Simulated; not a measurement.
Take SnO (space group P4/nmm, No. 129; a = 3.7685 Å, c = 4.5571 Å; layered, stacked along the Cartesian z axis; relaxed with 0.1 eV smearing) as the base. Axes: x, y, z lie along a, b, c of the conventional cell.

Level of theory: PBEsol-D3(BJ) (PAW; 420 eV plane waves; scalar-relativistic without spin-orbit coupling).

Strains are applied to the cell and any free atomic positions relax.

One change was made to it. Results:

```tsv
quantity	base	after
energy relative to the base (free energy F)	0 meV/atom	+0.7 meV/atom
largest internal atomic displacement	–	0.010 Å
shortest interatomic distance	2.211 Å	2.213 Å
```

Question: Name the change that was made.
A) uniaxial strain ε_xx = +2.40 %
B) uniaxial strain ε_xx = +1.20 %
C) uniaxial strain ε_xx = +3.00 %

Answer: B, uniaxial strain ε_xx = +1.20 %. For comparison, the energy relative to the base in the other runs: uniaxial strain ε_xx = +2.40 % gives +2.9 meV/atom; uniaxial strain ε_xx = +3.00 % gives +4.5 meV/atom.

No phonon test of stability was made. The final runs are not spin-polarised.
